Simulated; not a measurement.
Defect calculation: Ni on the Ga site (Ni_Ga) in beta Ga2O3

Calculation: PBE, PAW (plane waves to 420 eV). The supercell holds 120 host sites (1×3×2 repeats of a cell of 20 atoms), with a 2×2×2 shifted k-point sampling for the final energies. Site at the start: the Ga(1) site. Finite-size correction: monopole term and site-potential alignment. Dielectric constants: PBE linear response of the host. Host gap at this level: 2.01 eV. A cell of this size leaves errors of a few tenths of an eV. Levels are measured in PBE's own, too narrow, gap. Spin–orbit coupling is left out, and no Hubbard U is applied to the open shells. Each state is the lowest found from its start.

Formation energies E_f are given with the Fermi level at the valence-band maximum. Chemical conditions: Ga-rich (Δμ(Ga) = 0.00 eV, Δμ(Ni) = -1.01 eV, bounded by Ga3Ni2 (P-3m1); only phases computed here count, gases as isolated molecules at 0 K); O-rich (Δμ(Ga) = -4.56 eV, Δμ(Ni) = -0.99 eV, bounded by NiO (Fm-3m); only phases computed here count, gases as isolated molecules at 0 K). Reference phases: Ga: alpha gallium, Ni: fcc Ni, ferromagnetic.

Charges with a result: +1, 0, −1, −2. Others weren't obtained, and one of them could lie lower, also by skipping a charge.

```json
[
 {"charge": "+1", "moment (μB)": "4.0", "point group": "Cs", "largest move off a lattice site (Å)": "0.07", "image correction with alignment (eV)": "0.13", "E_f, Ga-rich (eV)": "4.46", "E_f, O-rich (eV)": "-0.12", "above the lowest spin state (eV)": "0.00"},
 {"charge": "+1†", "moment (μB)": "not spin-polarised", "point group": "–", "largest move off a lattice site (Å)": "0.15", "image correction with alignment (eV)": "0.13", "E_f, Ga-rich (eV)": "–", "E_f, O-rich (eV)": "–", "above the lowest spin state (eV)": "0.64"},
 {"charge": "0", "moment (μB)": "3.0", "point group": "Cs", "largest move off a lattice site (Å)": "0.06", "image correction with alignment (eV)": "0.00", "E_f, Ga-rich (eV)": "4.67", "E_f, O-rich (eV)": "0.09", "above the lowest spin state (eV)": "0.00"},
 {"charge": "0", "moment (μB)": "3.0", "point group": "Cs", "largest move off a lattice site (Å)": "0.06", "image correction with alignment (eV)": "0.00", "E_f, Ga-rich (eV)": "4.67", "E_f, O-rich (eV)": "0.09", "above the lowest spin state (eV)": "0.00"},
 {"charge": "−1†", "moment (μB)": "2.0", "point group": "–", "largest move off a lattice site (Å)": "0.14", "image correction with alignment (eV)": "0.14", "E_f, Ga-rich (eV)": "–", "E_f, O-rich (eV)": "–", "above the lowest spin state (eV)": "0.00"},
 {"charge": "−1*", "moment (μB)": "not spin-polarised", "point group": "Cs", "largest move off a lattice site (Å)": "0.28", "image correction with alignment (eV)": "–", "E_f, Ga-rich (eV)": "–", "E_f, O-rich (eV)": "–", "above the lowest spin state (eV)": "0.94"},
 {"charge": "−2†", "moment (μB)": "1.9", "point group": "–", "largest move off a lattice site (Å)": "0.15", "image correction with alignment (eV)": "0.47", "E_f, Ga-rich (eV)": "–", "E_f, O-rich (eV)": "–", "above the lowest spin state (eV)": "0.00"}
]
```

* At this level the carrier isn't localised at the defect: . Such a state is shallow or no state of the defect, and this cell gives it no level.

† Not settled in this cell, so no level is given: charge −1: a level filled in part, carriers not clearly localised; charge −2: a level filled in part, carriers not clearly localised, level within 0.1 eV of a band edge or past it.

Point groups are those of the whole cell at tolerances of 0.03 and 0.1 Å ("near" where only the looser one holds); none is given for unsettled states.

Starting moments that weren't kept: charge 0 began with 1 μB and ended with 3.0; charge −2 began with 1 μB and ended with 1.9.

Not the lowest form: the same atoms on another site or from another start ended lower, by 0.96 eV at charge +1; by 0.41 eV at charge 0; by 0.72 eV at charge −1; by 0.69 eV at charge −2. The levels below are those of this configuration alone.

Transition levels above the valence-band maximum: ε(+1/0) = 0.21 eV.

Flagged in the runs: a host whose relaxation on this sampling wasn't shown to rest, a strain field that reaches the edge of the cell.
